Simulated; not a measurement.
Terminations of the (111) surface of fcc Au, measured from the surface 'clean 1x1'. Atoms come from or go to: Ag: fcc Ag, Au: fcc Au, Bi: rhombohedral Bi, Ge: germanium, Ir: fcc Ir, Mn: fcc-type Mn, layered antiferromagnet, Mo: bcc Mo, Ru: hcp Ru, Sc: hcp Sc, Sn: beta tin, W: bcc W. ΔE is the energy of forming the row's surface from that one (negative: more stable at these reservoirs); the vacuum level's shift is aligned on the shared bottom. No zero-point or thermal terms. These are constructed structures in small cells; real faces may alloy, dewet or reconstruct in larger ones, and not all known structures of the face are among them. Slabs of about 12 Å with all that they carry, Fermi-Dirac smearing of 0.1 eV. Bottom of the slabs: a bare face, its two planes held. Relaxed from the named starts with such symmetry as they have, on meshes of like density; energies extrapolated to zero smearing; no spin-orbit coupling, no U. Spin-polarised runs, if any, are marked in brackets, and their order is one that fits the cell; the others ran without spin. A dash marks a value that is undefined for that row (no clear gap, or no work function of a gapped slab) or was not read reliably on its mesh.

All values below come from PBE (plane waves to 420 eV, PAW).

| surface | atoms added per 1x1 | ΔE per 1x1 (eV) | shift of the vacuum level (eV) | work function (eV) |
|---|---|---|---|---|
| a layer of Ir in place of the second plane | -1 Au, +1 Ir | ___ | 0.12 | 5.27 |
| a pseudomorphic layer of Mo in the other hollow | +1 Mo | 1.64 | 0.03 | 5.22 |
| (√3x√3)R30° surface alloy, Mn on one Au site of the top plane [spin, 4.4 μB a cell] | -0.333 Au, +0.333 Mn | 0.05 | -0.25 | 4.93 |
| (√3x√3)R30° surface alloy, Ge on one Au site of the top plane | -0.333 Au, +0.333 Ge | -0.02 | -0.23 | 4.93 |
| p(2x2) layer of Bi, one a cell, on the site that continues the host's stacking | +0.25 Bi | -0.05 | -1.26 | 3.92 |
| a layer of W in place of the third plane | -1 Au, +1 W | 0.81 | -0.28 | 4.90 |
| a pseudomorphic layer of Ru in the host's stacking | +1 Ru | ___ | 0.12 | 5.30 |
| a layer of Ag in place of the third plane | +1 Ag, -1 Au | -0.11 | 0.02 | 5.22 |
| (√3x√3)R30° surface alloy, Bi on one Au site of the top plane | -0.333 Au, +0.333 Bi | -0.14 | -1.05 | 4.13 |
| a layer of Sn in place of the third plane | -1 Au, +1 Sn | 0.39 | 0.05 | 5.30 |
| a pseudomorphic layer of Sn in the host's stacking | +1 Sn | 0.07 | -1.56 | 3.62 |
| a layer of Sc in place of the second plane | -1 Au, +1 Sc | ___ | -0.87 | 4.30 |

**Question.** Some entries are withheld; supply them.

**Answer.** 
- a layer of Ir in place of the second plane, ΔE per 1x1 (eV): 1.07
- a pseudomorphic layer of Ru in the host's stacking, ΔE per 1x1 (eV): 1.88
- a layer of Sc in place of the second plane, ΔE per 1x1 (eV): -0.82
